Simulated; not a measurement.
## A computed series for VBiO4: response to strain

The parent structure is VBiO4 (space group I4_1/a, No. 88; a = 5.107 Å, c = 11.576 Å). Axes: x, y, z lie along a, b, c of the conventional cell.

Strains are applied to the cell and any free atomic positions relax; under biaxial strain the out-of-plane vector relaxes too.

All numbers come from PBEsol, scalar-relativistic without spin-orbit coupling.

Notes on the quantities. pressure: mean of the normal stresses, compression positive; energy relative to the base: free energy F.

| variant | band gap | volume per atom | pressure | energy relative to the base |
|---|---|---|---|---|
| base | 2.13 eV | 12.58 Å³ | 0.01 GPa | 0 meV/atom |
| biaxial strain +3.53 %, plane normal [001], relaxed out of plane | 2.16 eV | 12.99 Å³ | -4.43 GPa | +19 meV/atom |
| isotropic strain −0.63 % | 2.07 eV | 12.34 Å³ | 2.76 GPa | +2.0 meV/atom |
| tensor shear ε_xy = +3.56 % | 2.08 eV | 12.56 Å³ | 0.45 GPa | +14 meV/atom |

Spin-orbit coupling, missing from the scalar runs, can matter with Bi. No phonon test of stability was made. Seeded moments were not kept for the base. All final runs are without spin polarisation.
